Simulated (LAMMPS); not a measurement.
Film growth with the substrate temperature varied; first case: 320 Au atoms arriving one at a time, 3 ps apart with 0.2 eV each, on 1065 Å² of the (001) face of Au (fcc) held at 270 K.

All values are model results, not measurements: classical MD, pair style meam, file library.meam (library.meam-Au) (LAMMPS).

```tsv
T (K)	crystalline share	film	roughness	height	below the old surface
270	1.0	crystalline	1.1 Å	5.9 Å	0 of 320
470	1.0	crystalline	1.0 Å	5.8 Å	1 of 320
670	1.0	crystalline	1.1 Å	5.7 Å	13 of 320
```

Caution: growth rates of MD are many orders above those of real deposition.

Caution: the potential MEAM library.meam-Au is a first-neighbour MEAM set with a 4 Å cutoff, used here without a parameter file and away from the static properties it was fitted to.
